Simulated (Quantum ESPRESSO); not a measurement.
Short convergence ladders for TiB₂ (P6mm, 3 atoms in the cell)

```xyz
3
Lattice="3.0149 0.0000 0.0000 -1.5074 2.6109 0.0000 0.0000 0.0000 3.2138" Properties=species:S:1:pos:R:3 pbc="T T T"
Ti     0.0000     0.0000     0.0500
B      0.0000     1.7406     1.6069
B      1.5074     0.8703     1.6069
```

Base method: PBE, PseudoDojo stringent norm-conserving (PBE) pseudopotentials (plane waves; Quantum ESPRESSO).

Base settings: ecutwfc = 85 Ry; occupations = smearing; smearing = fermi-dirac; degauss = 0.0073499 Ry; potentials = {Ti: Ti.upf, B: B.upf}; K_POINTS = automatic 9 9 7 0 0 0; conv_thr = 1e-11 Ry.

The count of work is k-points × plane waves × bands × iterations; it is no time. Core times come from one kind of shared machine, to one figure; runs under 30 s give none.

**Shifted k-point meshes**

Only quantities that move along the ladder and can be compared are tabulated.

```tsv
K_POINTS	free energy less the last step's (meV/atom)	pressure (GPa)	largest difference of a force vector from the last step's (eV/Å)	count of work / last
automatic 2 2 2 1 1 1	-125.37	3.01	0.066	0.0045
automatic 3 3 3 1 1 1	23.46	5.05	0.038	0.016
automatic 4 4 4 1 1 1	-5.71	4.02	0.009	0.025
automatic 5 5 5 1 1 1	-3.98	4.09	0.005	0.049
automatic 16 16 13 1 1 1	0.00	4.18	0.000	1.0
```

Coarsest K_POINTS that holds the pressure within 0.5 GPa of the last step, with all finer ones: automatic 4 4 4 1 1 1, at 0.025 of the last step's count of work; the step before is off by 0.86 GPa.

Coarsest K_POINTS that holds the forces within 0.02 eV/Å of the last step, with all finer ones: automatic 4 4 4 1 1 1, at 0.025 of the last step's count of work; the step before is off by 0.038 eV/Å.

Coarsest K_POINTS that holds the free energy within 5 meV/atom: not settled: the last two steps still differ by 4.0 meV/atom, over half the tolerance, so the ladder does not show it.

**The k-point mesh at a smearing width of 0.3 eV**

In this ladder: degauss = 0.02205 Ry.

Only quantities that move along the ladder and can be compared are tabulated.

```tsv
K_POINTS	free energy less the last step's (meV/atom)	pressure (GPa)	largest difference of a force vector from the last step's (eV/Å)	count of work / last	core time / last (rough)
automatic 5 5 4 0 0 0	6.56	5.04	0.032	0.041	–
automatic 8 8 6 0 0 0	0.24	4.87	0.002	0.10	0.2
automatic 11 11 9 0 0 0	0.04	4.86	0.001	0.20	0.3
automatic 17 17 14 0 0 0	0.00	4.86	0.000	0.72	0.9
automatic 20 20 16 0 0 0	0.00	4.86	0.000	1.0	1
```

Coarsest K_POINTS that holds the free energy within 2 meV/atom of the last step, with all finer ones: automatic 8 8 6 0 0 0, at 0.10 of the last step's count of work and about 0.2 of the last step's time; the step before is off by 6.6 meV/atom.

Coarsest K_POINTS that holds the forces within 0.02 eV/Å of the last step, with all finer ones: automatic 8 8 6 0 0 0, at 0.10 of the last step's count of work and about 0.2 of the last step's time; the step before is off by 0.032 eV/Å.

Coarsest K_POINTS that holds the pressure within 0.1 GPa of the last step, with all finer ones: automatic 8 8 6 0 0 0, at 0.10 of the last step's count of work and about 0.2 of the last step's time; the step before is off by 0.18 GPa.

On the base run: the starting cell has typed, rounded lattice constants, without a prior relaxation at this level. Its lattice was rescaled by up to half a per cent. One atom was moved a little off its site on purpose. Spin polarisation is off. In the base run, with a pressure of about 4 GPa the cell is away from its equilibrium volume at this level.
